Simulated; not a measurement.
Band gap of MgCl₂ (R-3m, No. 166): levels of theory against measurement

Reference value: 7.5 eV (measured, temperature not stated, no zero-point or thermal correction; as tabulated in Aguado et al. (1999), arXiv:cond-mat/9901145).

```csv
level (code),value (eV),cell (Å³/atom),difference (eV)
LDA,5.36,20.94,-2.14
PBE,5.66,26.42,-1.84
PBEsol,5.63,23.94,-1.87
PBE-D3(BJ),5.57,22.26,-1.93
PBE-D4,5.55,22.58,-1.95
r²SCAN,6.47,23.28,-1.03
r²SCAN+rVV10,6.35,22.14,-1.15
HSE06,7.17,25.74,-0.33
PBE0,7.75,23.28,+0.25
```

Nearest, and too close to rank between themselves with a margin of 0.53 eV (twice that across the reference) picked here for doubts on the reference and the settings, and for temperature and zero-point motion: PBE0 (+0.25 eV), HSE06 (-0.33 eV). r²SCAN (-1.03 eV) and r²SCAN+rVV10 (-1.15 eV) miss by more than HSE06. LDA, PBE, PBEsol, PBE-D3(BJ) and PBE-D4 miss by most (-1.84 to -2.14 eV), too close to rank between themselves. Within 1 eV: HSE06, PBE0.

Density-functional values are differences of (generalised) Kohn–Sham levels of a static lattice; semilocal ones lie below quasiparticle gaps as a rule. Measured values hold zero-point and thermal shifts unless a correction is named.  LDA, PBE, PBEsol, PBE-D3(BJ), PBE-D4, r²SCAN, r²SCAN+rVV10, HSE06, PBE0: the gap is read on the k mesh or supercell of the run alone and can be too large. LDA, PBE, PBEsol, PBE-D3(BJ), PBE-D4, r²SCAN, r²SCAN+rVV10, HSE06: the relaxation could not lower the start's symmetry, so the cell can be a saddle point above a distorted one. Values are at the level's own equilibrium cell; PBE0 at the r²SCAN cell. K meshes differ between the levels. The program's density-functional and Hartree–Fock values are scalar-relativistic unless marked +SOC, with PAW data made under PBE.

Differences are worked out from the printed values.

The program is an electronic-structure code.
